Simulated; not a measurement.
Mg3Sb2, pressure series

Consider Mg$_{3}$Sb$_{2}$ (space group P-3m1, No. 164; a = 4.5669 Å, c = 7.2470 Å).

Cell and atoms are relaxed at each pressure.

Level of theory: r2SCAN/PAW, no SOC.

```
P (GPa)  V (Å³/atom)
-------  -----------
-2.00         27.480
-1.00         26.792
1.80          25.248
4.20          24.224
9.00          22.646
18.00         20.611
```

Task: Fit a third-order Birch–Murnaghan equation of state.

Result: Least squares on P(V) = (3B₀/2)[(V₀/V)^(7/3) − (V₀/V)^(5/3)]·[1 + (3/4)(B₀′ − 4)((V₀/V)^(2/3) − 1)] gives V₀ = 26.19 Å³/atom, B₀ = 46 GPa and B₀′ = 4.1.

Between the base and pressure 4.2 GPa the gap moves from 0.61 eV to 0.48 eV, a mean slope of -30 meV/GPa.

Spin-orbit coupling, missing from the scalar runs, can matter with Sb. Load acts through the strain it causes; cell and atoms are relaxed under it. Stability against distortions was not tested. Competing high-pressure phases were not computed.
